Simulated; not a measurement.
Consider these faces of hexagonal La2O3, relaxed from ideal cuts in 1x1 cells: (0001), (10-10), (11-20), (11-21).

The numbers are results of PBE (plane waves to 420 eV, PAW), not measurements.

Rank these by surface energy (lowest first), as PBE gives it.

(0001) (0.64 J/m²), (11-21) (0.92 J/m²), (11-20) (0.95 J/m²), (10-10) (1.30 J/m²)
